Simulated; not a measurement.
TaS₂ (P6₃/mmc, No. 194; undistorted form, which takes a superstructure on cooling), treated with PBE (plane waves, PAW).

Numerical settings: plane-wave cutoff 500 eV, scalar-relativistic PAW data made under PBE.

Computed at the level's own relaxed cell.

Problem. What does this level give for the equilibrium volume per atom, equilibrium lattice constant a and lattice parameter c?

Solution. 
- equilibrium volume per atom: 22.43 Å³/atom
- equilibrium lattice constant a: 3.341 Å
- lattice parameter c: 13.920 Å

Note: the volume lies 17 % above that of the published cell; the cell has widely spaced layers and the level no dispersion term, so their spacing and the moduli can rest on weak binding.

Spin–orbit coupling is not included.
